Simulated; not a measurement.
Consider Mg3Sb2 (space group P-3m1, No. 164; a = 4.5959 Å, c = 7.2716 Å).

(Cell as relaxed with PBE.)

Levels (PAW): PBE (420 eV, no spin-orbit coupling); r2SCAN (500 eV, without spin-orbit coupling).

Each level relaxes its own structure.

```
base                        PBE      r2SCAN
-------------------  ----------  ----------
volume per atom        26.60 Å³    26.18 Å³
lattice parameter a  8.685 bohr  8.630 bohr
band gap                0.15 eV     0.61 eV
```

Modification: a hydrostatic pressure of 1.5 GPa.

```csv
quantity,PBE,r2SCAN
hole mass,"0.066 mₑ along c, 1.1 mₑ across (at Γ)","0.087 mₑ along c, 1.0 mₑ across (at Γ)"
"valence-band top at Γ (three highest levels, from the VBM)","0.00, -0.42, -0.42 eV","0.00, -0.44, -0.44 eV"
band gap,0.17 eV,0.56 eV
```

PBE's band gap lies 0.396 eV below r2SCAN's. Neither level is exact; r2SCAN is the comparison here, not a measurement.

With Sb present, leaving out spin-orbit coupling can change the band edges. Load acts through the strain it causes; cell and atoms are relaxed under it. Effective masses come from finite differences of ±0.01 Å⁻¹. Whether these cells are dynamically stable was not tested. A zero or small gap of Mg3Sb2 can be the functional's error rather than a property of the material.
